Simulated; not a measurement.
Structures of equal composition on the (100) surface of rock-salt TiC: Mg on all Ti sites of the second plane; Mg on all Ti sites of the top plane. The slabs share one bottom face, and each structure is named by its start. These are constructed structures in small cells; real faces may alloy, dewet or reconstruct in larger ones, and not all known structures of the face are among them. Slabs of about 13 Å with all that they carry, Fermi-Dirac smearing of 0.1 eV. Bottom of the slabs: a bare face, its two planes held. Relaxed from the named starts with such symmetry as they have, on meshes of like density; energies extrapolated to zero smearing; no spin-orbit coupling, no U. Spin-polarised runs, if any, are marked in brackets, and their order is one that fits the cell; the others ran without spin.

Host crystal: rock-salt TiC, a metal or without a clear band gap (PBE).

These are PBE (plane waves to 420 eV, PAW) values and carry that method's errors.

Question: Rank these by energy per 1x1 cell (lowest first), as PBE gives it.

Answer: Mg on all Ti sites of the top plane (0.000 eV), Mg on all Ti sites of the second plane (0.682 eV)
